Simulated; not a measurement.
By hand: energy of one form of C over another

This concerns the energy of one form of C over another. The value is E(A) − E(B), in meV per atom.

A: C (C2/c), 8 atoms in the cell; this is a structure built by hand that this text hasn't matched to a measured one.
```
CELL_PARAMETERS angstrom
      2.70676     0.00000    -3.57249
      4.60512     0.00000    -0.50897
      2.30256    -4.45072    -0.25448
ATOMIC_POSITIONS crystal
  C  0.44817 0.72617 0.11114
  C  0.55183 0.27383 0.88886
  C  0.05183 0.16269 0.11114
  C  0.94817 0.83731 0.88886
  C  0.87742 0.54960 0.16779
  C  0.12258 0.45040 0.83221
  C  0.62258 0.28261 0.16779
  C  0.37742 0.71739 0.83221
```

B: C (graphite, P6₃/mmc), 4 atoms in the cell. Conventional cell: a = b = 2.4650 Å, c = 6.7419 Å, α = β = 90.00°, γ = 120.00°.

The program with PAW potentials; structures come from PBE+D3(BJ) relaxations, nuclei static, no net charge. The program runs with its default PAW set. Other levels take these structures. The lattices are those relaxed with PBE+D3(BJ), so at other levels the solids can be strained, which adds to the spread. A dispersion term (D3(BJ), or D4 for r2SCAN) was computed beside these levels and is taken off wherever the name lacks it. No phonons were computed, so the higher form may be unstable once its symmetry is let go.

Total energies of the cells in eV, at zero smearing width. They compare only within one column; the weights balance every element.

```tsv
cell	atoms	weight	PBE	LDA
A: C (C2/c)	8	+1	-1994.49053	-1930.90855
B: C (graphite)	4	−2	-1003.71719	-971.91362
```

PBE: (-1994.49053) − 2 × (-1003.71719) = 12.944 eV; dividing by 8 atoms gives 1618 meV/atom.

LDA: (-1930.90855) − 2 × (-971.91362) = 12.919 eV; dividing by 8 atoms gives 1615 meV/atom.

What follows from the PBE value: Against the thermal energy at 300 K, k_BT = 25.9 meV, the difference of 1618.0 meV per atom is 62 k_BT. To turn the order at 1000 K, where k_BT = 86.2 meV, the higher one would need 19 k_B per atom more entropy.
